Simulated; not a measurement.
The parent structure is SnSe₂ in the CdI2 type structure (space group P-3m1, No. 164; a = 3.794 Å, c = 5.744 Å; layered, stacked along the Cartesian z axis).

All numbers come from DFT with PBEsol-D3(BJ), PAW potentials and a 420 eV plane-wave cutoff, without spin-orbit coupling.

For the base:

The band gap comes out as zero and the volume per atom is 23.86 Å³.

Modification: a hydrostatic pressure of 3 GPa.

Question: Predict the new band gap and volume per atom.

Answer: The band gap is still zero; the volume per atom decreases by 1.42 Å³ (23.86 Å³ → 22.44 Å³).

The mesh was chosen for an insulator and is coarse for the gapless case. Load acts through the strain it causes; cell and atoms are relaxed under it. No phonon test of stability was made. The final runs are not spin-polarised. Gaps under 0.05 eV, about the width of the smearing, are given as zero. A zero or small gap of SnSe2 can be the functional's error rather than a property of the material.
